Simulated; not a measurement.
Si on the 1x1 (0001) surface of hcp Ru, one in a 1x1 cell, started at the site 'hollow Ru-Ru-Ru'

These are PBE (plane waves to 420 eV, PAW) values and carry that method's errors.

Model: 5-atom slab, 6.3 Å thick at the start under the adsorbate (thin: gaps and levels are the slab's own), 12x12x1 mesh, Fermi-Dirac 0.1 eV, dipole correction, 2 atoms held, the rest relaxed; symmetry of the start imposed; no spin, no spin-orbit, no U, no dispersion correction. At the end it is bonded to 3 Ru. In PBE this state lies 0.03 eV over the lowest of the starts that converged ('hollow Ru-Ru-Ru over Ru at depth 2.1 Å').

The adsorption energy against an atom in bulk silicon (not a free atom) is -0.71 eV and the work function of the top face is 5.11 eV. The change of the work function is 0.11 eV. The change of the step from the bottom to the top vacuum level, against the clean slab is 0.11 eV. The energy released by relaxation comes out as 0.060 eV and the height of the binding atom over the mean of the host atoms within 0.3 Å of the top one is 2.014 Å. The shortest distances from the binding atom to the top three Ru layers, one for each layer, are 2.55 Å, 4.48 Å and 6.51 Å and the largest move of a host atom comes out as 0.07 Å. The cost is very roughly 40 core-seconds.

A negative adsorption energy means that the adsorbate is more stable on the surface than in its reference.
